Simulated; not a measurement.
**Defect calculation: Pt interstitial started as a split pair with Pt in fcc Pt**

The numbers are results of PBE, PAW (plane waves to 420 eV), not measurements. Details: 32-site cell; 6×6×6 shifted k-points; start: split with Pt along <100>; no spin–orbit coupling; not converged in cell size; the relaxation kept the symmetry of the starting site; relaxed from one start, so a lower configuration may exist.

Neighbours after relaxation, in Å: of the emptied site: Pt 1.16, Pt 1.16, Pt 2.71, Pt 2.71, Pt 2.71, Pt 2.71; of the Pt atom: Pt 2.33, Pt 2.46, Pt 2.46, Pt 2.46, Pt 2.46, Pt 2.81; of the Pt atom: Pt 2.33, Pt 2.46, Pt 2.46, Pt 2.46, Pt 2.46, Pt 2.81.

Formation energies E_f are those of the neutral cell. Chemical conditions: host crystal and elements as references (Δμ(Pt) = 0.00 eV; only phases computed here count, gases as isolated molecules at 0 K). Reference phases: Pt: fcc Pt.

The name describes the start; the neighbours show where the atoms ended. The largest move is that of the surrounding atoms, leaving out the two of the pair, which sit 1.16 Å from the emptied site.

```
charge         moment (μB)  point group  largest move off a lattice site (Å)  E_f, host crystal and elements as references (eV)
------  ------------------  -----------  -----------------------------------  -------------------------------------------------
0       not spin-polarised          D4h                                 0.31                                               6.70
```

Point groups are those of the whole cell at tolerances of 0.03 and 0.1 Å ("near" where only the looser one holds); none is given for unsettled states.
